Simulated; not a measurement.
Start from Ru in the hcp (Mg type) structure (space group P6_3/mmc, No. 194; relaxed with 0.1 eV smearing).

```yaml
crystal:
  lattice:
    - [2.69148, 0.00000, 0.00000]
    - [-1.34574, 2.33089, 0.00000]
    - [0.00000, 0.00000, 4.24919]
  atoms:
    - { symbol: Ru, position: [0.33333, 0.66667, 0.75000] }
    - { symbol: Ru, position: [0.66667, 0.33333, 0.25000] }
```

Cartesian axes are those of the cell as printed.

Method: PBEsol, no SOC, earlier PAW set.

For the base:

```
Item                            Result
-----------------------------  -------
Shortest interatomic distance  2.632 Å
Pressure                       0.0 GPa
```

Now apply this change: a pure shear with ε_xy = ε_yx = -0.0059; the atoms relax in the strained cell.

### Question
What happens to the energy relative to the base?

### Answer
The energy grows by 1.2 meV/atom.

### Question
Estimate the effect on the shortest interatomic distance.

### Answer
The shortest interatomic distance drops by 0.002 Å (2.632 Å → 2.630 Å).

### Question
What happens to the pressure?

### Answer
The pressure (mean of the normal stresses, compression positive) remains 0.0 GPa.

Stability against distortions was not tested. The final runs are not spin-polarised.
